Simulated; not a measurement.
A one-dimensional Rh body, 11 atoms a period, stretched and compressed along its axis from its relaxed period of 8.648 Å, atoms relaxed at each length.

```yaml
crystal:
  lattice:
    - [14.00000, 0.00000, 0.00000]
    - [0.00000, 14.00000, 0.00000]
    - [0.00000, 0.00000, 8.64800]
  atoms:
    - { symbol: Rh, position: [0.59672, 0.50000, 0.00000] }
    - { symbol: Rh, position: [0.43347, 0.57466, 0.09092] }
    - { symbol: Rh, position: [0.48390, 0.40232, 0.18183] }
    - { symbol: Rh, position: [0.58105, 0.55339, 0.27272] }
    - { symbol: Rh, position: [0.40330, 0.52770, 0.36363] }
    - { symbol: Rh, position: [0.53909, 0.41025, 0.45453] }
    - { symbol: Rh, position: [0.53909, 0.58975, 0.54547] }
    - { symbol: Rh, position: [0.40330, 0.47230, 0.63637] }
    - { symbol: Rh, position: [0.58105, 0.44661, 0.72728] }
    - { symbol: Rh, position: [0.48390, 0.59768, 0.81817] }
    - { symbol: Rh, position: [0.43347, 0.42534, 0.90908] }
```

These are PBE (plane waves to 420 eV, PAW) values and carry that method's errors. Mesh 1×1×8. Collinear spin, started with parallel moments, which vanish. One-dimensional cell, images about 11 Å apart. A hypothetical model. It keeps the symmetry and period of its start, so it need not be a minimum against all distortions. Pairing along the axis, which can open a gap, is among the distortions not tried. Buckling under compression is shut out by symmetry and the short period. Energies are free energies at a Fermi–Dirac width of 0.05 eV, from the unstrained cell.

```csv
strain (%),energy (meV a period),axial force (nN)
-3.0,+145,-1.76
-1.5,+37,-0.90
0.0,0,-0.01
+1.5,+33,+0.80
+3.0,+128,+1.51
+6.0,+467,+2.59
```

The slope of the force at zero strain is 57 nN.
